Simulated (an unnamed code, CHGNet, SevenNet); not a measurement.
# WO3 (P6/mmm, No. 191, 12 atoms in the cell; start mp-545665; a measured phase of this formula has another space group): volume per atom by level of theory

No measured value is used here.

| level (code) | value (Å³/atom) |
|---|---|
| CHGNet 0.3.0 | 15.71 |
| SevenNet-0 | 15.70 |
| SevenNet-l3i5 | 15.70 |
| LDA (unnamed code) | 14.71 |
| PBEsol (unnamed code) | 14.97 |

Density-functional levels without +SOC have no spin–orbit coupling. CHGNet 0.3.0, SevenNet-0, SevenNet-l3i5, LDA, PBEsol: the relaxation could not lower the start's symmetry, so the cell can be a saddle point above a distorted one. The unnamed code's density-functional and Hartree–Fock values are scalar-relativistic unless marked +SOC, with PAW data made under PBE.

Machine-learned potentials (CHGNet 0.3.0, SevenNet-0, SevenNet-l3i5) are trained on DFT data: a solid inside that data is no test of them.

A start named mp-… is a Materials Project structure, which need not be a measured phase.

The unnamed code is a quantum-chemistry and plane-wave program.
